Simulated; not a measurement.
Starting geometry of a relaxation of a model of amorphous Hf18O39Sc2, as a machine-learned potential (CHGNet) left it. It is a model cell: composition and starting density were chosen by hand, and all elements were melted together.

```
CELL_PARAMETERS angstrom
      9.13629     0.00000     0.00000
      0.00000     9.13629     0.00000
      0.00000     0.00000     9.13629
ATOMIC_POSITIONS crystal
  Hf 0.98542 0.08778 0.67984
  Hf 0.25942 0.71655 0.05950
  Hf 0.03427 0.38219 0.42281
  Hf 0.32913 0.05681 0.89967
  Hf 0.73180 0.79425 0.59207
  Hf 0.49831 0.47258 0.94252
  Hf 0.99460 0.79774 0.86134
  Hf 0.69476 0.37212 0.24724
  Hf 0.32882 0.32464 0.21612
  Hf 0.85474 0.74156 0.20459
  Hf 0.43991 0.48358 0.54074
  Hf 0.12259 0.76195 0.45169
  Hf 0.80343 0.45840 0.66704
  Hf 0.99633 0.18807 0.06732
  Hf 0.15076 0.41251 0.83289
  Hf 0.44147 0.90892 0.30374
  Hf 0.60059 0.86192 0.98263
  Hf 0.30312 0.15297 0.53044
  O  0.28080 0.65149 0.56273
  O  0.49626 0.45330 0.32647
  O  0.77282 0.54746 0.15921
  O  0.81075 0.81194 0.98814
  O  0.85747 0.66611 0.73352
  O  0.65849 0.39108 0.81847
  O  0.05289 0.79448 0.10978
  O  0.03824 0.44611 0.64425
  O  0.48970 0.67151 0.02177
  O  0.87811 0.81321 0.41657
  O  0.38322 0.92339 0.08207
  O  0.28701 0.48710 0.05910
  O  0.42123 0.04300 0.69093
  O  0.00907 0.02858 0.90332
  O  0.36484 0.45296 0.76850
  O  0.09622 0.30635 0.22703
  O  0.23915 0.20833 0.02578
  O  0.50203 0.27260 0.57614
  O  0.55655 0.07269 0.92155
  O  0.81128 0.20009 0.17720
  O  0.04671 0.86847 0.64694
  O  0.07057 0.15886 0.48712
  O  0.52642 0.32072 0.09310
  O  0.39594 0.13053 0.31509
  O  0.63723 0.57847 0.57036
  O  0.03270 0.59219 0.34453
  O  0.56970 0.78292 0.77404
  O  0.77469 0.98254 0.69107
  O  0.54561 0.85028 0.48837
  O  0.26404 0.36657 0.44368
  O  0.64619 0.85543 0.21005
  O  0.81256 0.39133 0.43787
  O  0.25360 0.85052 0.85610
  O  0.27090 0.93625 0.47346
  O  0.11318 0.61834 0.89529
  O  0.83306 0.23860 0.67496
  O  0.96741 0.34112 0.92797
  O  0.29051 0.74424 0.27977
  O  0.19235 0.18891 0.74075
  Sc 0.62883 0.16118 0.72745
  Sc 0.38909 0.82304 0.65861
```

The numbers are results of PBE, scalar-relativistic without spin-orbit coupling (plane waves to 420 eV, PAW), not measurements. Sampling: the zone centre alone; Fermi-Dirac width 0.02 eV; no spin polarisation. The cell may change its volume, not its shape.

Neighbours within Hf-Hf 3.34 Å, Hf-O 2.54 Å, Hf-Sc 3.38 Å, O-O 1.58 Å, O-Sc 2.60 Å, Sc-Sc 3.41 Å count as bonded. Two cations that share two anions don't count as bonded, nor two that share one unless they lie closer than Hf-Hf 3.25 Å, Hf-Sc 3.28 Å, Sc-Sc 3.32 Å.

**Question.** What does the relaxation do?

**Answer.** The energy falls by 14 meV/atom in 10 steps, and the largest force component goes from 0.38 to 0.022 eV/Å. Self-consistency was reached. The volume changes by +5.5 %, to 804.4 Å³ (the energy change holds a step of up to some meV/atom where a fresh plane-wave basis is taken at the new cell). Stress components of up to 2.2 GPa stay. Mean coordination at one set of cut-offs (metal atoms count anions alone where O, N, F or Cl are present): Hf 6.06 to 5.94, O 3.10 to 3.05, Sc 6.00 to 6.00.

**Question.** How do the atoms move (Å, apart from the cell's own change and a common shift)?

**Answer.** 
```tsv
atom	dx	dy	dz
O44	0.22	-0.11	0.15
O46	-0.04	0.06	-0.21
O55	0.17	0.08	0.08
O35	0.05	-0.14	0.14
O54	-0.04	0.04	0.17
O20	0.03	-0.13	0.08
Hf10	-0.11	0.07	-0.08
O38	0.08	0.11	-0.05
Hf15	-0.01	0.07	-0.12
O28	0.00	-0.13	-0.07
O27	-0.04	0.02	-0.13
O45	0.04	0.10	-0.08
O24	-0.03	0.12	0.01
O25	-0.06	-0.08	-0.05
O40	0.01	0.00	0.12
O34	0.07	-0.06	0.06
O22	-0.05	0.03	-0.08
O21	0.00	0.04	0.09
Hf14	0.08	0.05	-0.01
O49	-0.04	0.00	-0.08
O56	-0.05	0.06	-0.03
Hf12	0.06	-0.05	0.03
Hf17	-0.04	0.01	-0.07
O36	-0.02	-0.02	0.08
Sc59	0.05	0.04	-0.05
Hf1	-0.07	0.01	0.04
O53	0.03	0.03	-0.06
O31	-0.07	-0.02	0.00
O19	0.07	0.00	0.03
O30	0.04	0.01	0.06
O26	-0.07	-0.02	-0.01
O37	-0.05	0.00	-0.05
O47	0.00	-0.02	-0.06
O48	0.01	-0.05	0.05
Hf11	0.01	-0.07	0.02
Hf5	0.00	0.00	-0.07
Hf18	-0.04	-0.03	0.04
O42	0.01	-0.02	0.06
O57	0.00	0.03	0.05
O23	-0.01	0.02	-0.06
O51	-0.03	0.02	0.04
O41	0.03	0.03	0.03
Hf16	-0.04	0.02	-0.03
Hf13	-0.05	0.02	-0.01
O32	-0.05	0.02	0.00
Hf4	-0.05	-0.01	0.00
O39	-0.04	0.03	0.01
Hf3	0.01	-0.04	0.01
O50	0.02	-0.03	0.02
Hf9	0.03	-0.03	0.02
O33	0.00	-0.02	0.04
O29	0.02	-0.02	-0.02
Hf8	0.03	0.01	0.01
Hf2	-0.02	-0.02	-0.01
O43	-0.02	-0.01	-0.02
Sc58	-0.02	-0.02	-0.01
O52	0.02	-0.02	0.00
Hf6	-0.02	0.00	0.01
Hf7	0.00	0.00	-0.02
```
